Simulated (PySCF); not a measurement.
PySCF 2.14.0, WB97X/def2-svp: Al(Cl)(OH)(nPr) (CC[CH2][Al]([OH])[Cl]), 14 atoms. The geometry is a generated start, not checked to be a minimum at this level.

| Property | Value |
|---|---|
| task | energy |
| method | wb97x |
| basis | def2-svp |
| mol.max_memory | 7000 MB |
| mf.init_guess | minao (default) |
| mf.DIIS | CDIIS (default) |
| mf.diis_space | 8 (default) |
| mf.conv_tol | 1e-09 (default) |
| mf.grids.level | 3 (default) |
| basis functions (reference run) | 132 |
| grid points (reference run) | 172960 |

```xyz
14

Al     0.5272     0.0500     2.1247
Cl     0.5025    -1.0371     3.8493
O      1.3369     1.4822     2.1072
H      1.7864     2.3142     2.0591
C     -0.4320    -0.5431     0.4658
C      0.1610     0.0700    -0.8075
C     -0.6811    -0.2622    -2.0361
H     -1.4881    -0.2527     0.5313
H     -0.4363    -1.6351     0.3857
H      0.2241     1.1548    -0.6943
H      1.1788    -0.3003    -0.9538
H     -0.7627    -1.3407    -2.1625
H     -0.2324     0.1543    -2.9361
H     -1.6844     0.1457    -1.9328
```
Charge 0, spin multiplicity 1.

The reference run uses exact four-centre integrals. Each setting ran once; only counts and results are compared.

Settings tried, all else as in the reference:
- density fitting
- COSX exchange (sgx_fit, pjs) with fitted J, mf.with_df.grids_level_i = 1, mf.with_df.grids_level_f = 4
- density fitting of J alone, exact K
- density fitting, auxbasis = def2-universal-jfit
- COSX exchange (sgx_fit, pjs) with fitted J, mf.with_df.grids_level_i = 1, mf.with_df.grids_level_f = 1
- COSX exchange (sgx_fit, pjs) with fitted J, mf.with_df.grids_level_i = 1, mf.with_df.grids_level_f = 3
- COSX exchange (sgx_fit, pjs) with fitted J, mf.with_df.grids_level_i = 1, mf.with_df.grids_level_f = 2 (default)
- density fitting, auxbasis = autoaux

Q: Which settings reproduce the reference to 0.10 meV/atom in energy?

A: Within it: density fitting, auxbasis = autoaux. Outside: density fitting; COSX exchange (sgx_fit, pjs) with fitted J, mf.with_df.grids_level_i = 1, mf.with_df.grids_level_f = 2 (default); density fitting of J alone, exact K; COSX exchange (sgx_fit, pjs) with fitted J, mf.with_df.grids_level_i = 1, mf.with_df.grids_level_f = 4; COSX exchange (sgx_fit, pjs) with fitted J, mf.with_df.grids_level_i = 1, mf.with_df.grids_level_f = 3; COSX exchange (sgx_fit, pjs) with fitted J, mf.with_df.grids_level_i = 1, mf.with_df.grids_level_f = 1; density fitting, auxbasis = def2-universal-jfit.

| setting | energy against the reference |
|---|---|
| density fitting, auxbasis = autoaux | −0.047 meV/atom |
| density fitting | −0.17 meV/atom |
| COSX exchange (sgx_fit, pjs) with fitted J, mf.with_df.grids_level_i = 1, mf.with_df.grids_level_f = 2 (default) | −0.23 meV/atom |
| density fitting of J alone, exact K | −0.24 meV/atom |
| COSX exchange (sgx_fit, pjs) with fitted J, mf.with_df.grids_level_i = 1, mf.with_df.grids_level_f = 4 | −0.24 meV/atom |
| COSX exchange (sgx_fit, pjs) with fitted J, mf.with_df.grids_level_i = 1, mf.with_df.grids_level_f = 3 | −0.25 meV/atom |
| COSX exchange (sgx_fit, pjs) with fitted J, mf.with_df.grids_level_i = 1, mf.with_df.grids_level_f = 1 | −0.25 meV/atom |
| density fitting, auxbasis = def2-universal-jfit | +940 meV/atom |

Total energies are compared; such shifts often cancel in part in energy differences. sgx_fit (COSX, pjs=True) fits J as well, so its difference is the sum of the grid's shift in exchange and the fit's in Coulomb. def2-universal-jfit is made for Coulomb alone and misses functions that exchange needs. Also tried and not ranked: density fitting, auxbasis = def2-universal-jkfit (same energy as a listed run). The tolerance is a choice made for this comparison.
